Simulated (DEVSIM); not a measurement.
Device: Au/Ta2O5/SiO2/n-Si capacitor, at 300 K.

| layer (left to right) | material | thickness (nm) | Nd (cm⁻³) |
|---|---|---|---|
| 1 | Ta2O5 | 5.20 | - |
| 2 | SiO2 | 1.20 | - |
| 3 | Si | 440 | 1.7e18 |

Metal gate on the left, work function 5.1 eV. Fixed charge at the semiconductor interface 1.3e10 cm⁻² (in units of +e); no interface traps.

This is a model device: material constants are rounded textbook-type values typed into the input, and sizes, dopings and lifetimes were drawn at random. Values at 300 K.

| parameter | Ta2O5 | SiO2 | Si |
|---|---|---|---|
| gap (eV) | 4.4 | 9 | 1.124 |
| affinity (eV) | 3.3 | 0.9 | 4.05 |
| permittivity | 24 | 3.9 | 11.7 |
| Nc (cm⁻³) | - | - | 2.86e19 |
| Nv (cm⁻³) | - | - | 3.1e19 |

Model (solved in DEVSIM): 1D Poisson equation in equilibrium, Boltzmann statistics, complete ionisation; no quantum confinement or tunnelling. Metal contacts follow the ideal Schottky-Mott rule: no Fermi-level pinning, no interface dipoles.

The interface trap density was swept, all else fixed.

| interface trap density (cm^-2 eV^-1) | minimum of the low-frequency capacitance (μF/cm²) | threshold voltage (band bending 2φF) (V) | flat-band voltage (V) |
|---|---|---|---|
| 0 | 0.334 | -0.44 | 0.98 |
| 1e10 | 0.335 | -0.44 | 0.98 |
| 1e11 | 0.344 | -0.44 | 0.98 |
| 3e11 | 0.365 | -0.46 | 0.98 |
| 1e12 | 0.433 | -0.51 | 1.00 |
| 2e12 | 0.514 | -0.57 | 1.03 |

From the first row to the last the minimum of the low-frequency capacitance goes from 0.334 to 0.514. From the first row to the last the threshold voltage (band bending 2φF) goes from -0.44 to -0.57.
